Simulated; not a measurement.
A structure of Sn 3C with twin stacking, 8 layers off equilibrium:

```
CELL_PARAMETERS angstrom
      4.70726     0.00000     0.00000
     -2.35363     4.07661     0.00000
      0.00000     0.00000    30.74768
ATOMIC_POSITIONS crystal
  Sn 0.00000 0.00000 0.00000
  Sn 0.00000 0.00000 0.09375
  Sn 0.33333 0.66667 0.12500
  Sn 0.33333 0.66667 0.21875
  Sn 0.66667 0.33333 0.25000
  Sn 0.66667 0.33333 0.34375
  Sn 0.00000 0.00000 0.37500
  Sn 0.00000 0.00000 0.46875
  Sn 0.33333 0.66667 0.50000
  Sn 0.33333 0.66667 0.59375
  Sn 0.00000 0.00000 0.62500
  Sn 0.00000 0.00000 0.71875
  Sn 0.66667 0.33333 0.75000
  Sn 0.66667 0.33333 0.84375
  Sn 0.33333 0.66667 0.87500
  Sn 0.33333 0.66667 0.96875
```

Computed with PBE (plane waves to 420 eV, PAW). Spin–orbit coupling is left out. Its k-point mesh 12×12×2, Fermi–Dirac width 0.01 eV.

Task: What forces act on the atoms (eV/Å, in the order given), and what is the pressure?

Result: 
```
atom     Fx     Fy      Fz
----  -----  -----  ------
Sn1   0.000  0.000  -0.088
Sn2   0.000  0.000   0.088
Sn3   0.000  0.000   0.023
Sn4   0.000  0.000  -0.010
Sn5   0.000  0.000  -0.003
Sn6   0.000  0.000   0.003
Sn7   0.000  0.000   0.010
Sn8   0.000  0.000  -0.023
Sn9   0.000  0.000  -0.088
Sn10  0.000  0.000   0.088
Sn11  0.000  0.000   0.023
Sn12  0.000  0.000  -0.010
Sn13  0.000  0.000  -0.003
Sn14  0.000  0.000   0.003
Sn15  0.000  0.000   0.010
Sn16  0.000  0.000  -0.023
```

Pressure: -0.09 GPa.
